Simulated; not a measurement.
Start of a relaxation of Ga(N,As) alloy cell Ga8AsN7 (wurtzite start), prepared with a machine-learned potential:

```yaml
crystal:
  lattice:
    - [6.68988, 0.00103, -0.00076]
    - [0.00089, 5.77202, -0.00223]
    - [-0.00061, -0.00210, 5.40007]
  atoms:
    - { symbol: Ga, position: [0.99958, 0.26619, 0.01178] }
    - { symbol: Ga, position: [0.49924, 0.34825, 0.00721] }
    - { symbol: Ga, position: [0.29073, 0.85920, 0.01717] }
    - { symbol: Ga, position: [0.71006, 0.85949, 0.01701] }
    - { symbol: Ga, position: [0.25695, 0.16976, 0.50468] }
    - { symbol: Ga, position: [0.74320, 0.16883, 0.50502] }
    - { symbol: Ga, position: [0.49932, 0.66527, 0.50383] }
    - { symbol: Ga, position: [0.99971, 0.66596, 0.43141] }
    - { symbol: N, position: [0.99985, 0.30263, 0.37538] }
    - { symbol: N, position: [0.49995, 0.34017, 0.37901] }
    - { symbol: N, position: [0.26638, 0.84357, 0.37784] }
    - { symbol: N, position: [0.73287, 0.84296, 0.37772] }
    - { symbol: N, position: [0.26894, 0.16882, 0.87597] }
    - { symbol: N, position: [0.73014, 0.16942, 0.87598] }
    - { symbol: N, position: [0.50036, 0.66779, 0.87375] }
    - { symbol: As, position: [0.00027, 0.66215, 0.87811] }
```

These are PBE (plane waves to 420 eV, PAW) values and carry that method's errors. Spin–orbit coupling is left out. Its k-point mesh 3×4×4, Fermi–Dirac width 0.01 eV.

Held fixed: nothing of the cell; free forces relaxed under 0.03 eV/Å.

Question: What does it relax into, and how much energy is released?

Answer: The energy falls by 0.153 eV, and the end has space group Pm.

```yaml
crystal:
  lattice:
    - [6.65951, 0.00012, 0.00004]
    - [0.00011, 5.74174, -0.00741]
    - [0.00004, -0.00693, 5.40629]
  atoms:
    - { symbol: Ga, position: [0.99983, 0.27831, 0.01217] }
    - { symbol: Ga, position: [0.49983, 0.34703, 0.00840] }
    - { symbol: Ga, position: [0.28286, 0.85364, 0.01204] }
    - { symbol: Ga, position: [0.71691, 0.85360, 0.01202] }
    - { symbol: Ga, position: [0.25369, 0.16744, 0.50870] }
    - { symbol: Ga, position: [0.74599, 0.16742, 0.50872] }
    - { symbol: Ga, position: [0.49982, 0.66741, 0.50853] }
    - { symbol: Ga, position: [0.99982, 0.66625, 0.42846] }
    - { symbol: N, position: [0.99982, 0.31285, 0.37655] }
    - { symbol: N, position: [0.49983, 0.33802, 0.38256] }
    - { symbol: N, position: [0.26176, 0.84050, 0.37555] }
    - { symbol: N, position: [0.73792, 0.84049, 0.37555] }
    - { symbol: N, position: [0.26397, 0.16935, 0.87975] }
    - { symbol: N, position: [0.73572, 0.16934, 0.87974] }
    - { symbol: N, position: [0.49989, 0.66674, 0.87672] }
    - { symbol: As, position: [0.99990, 0.66206, 0.86641] }
```
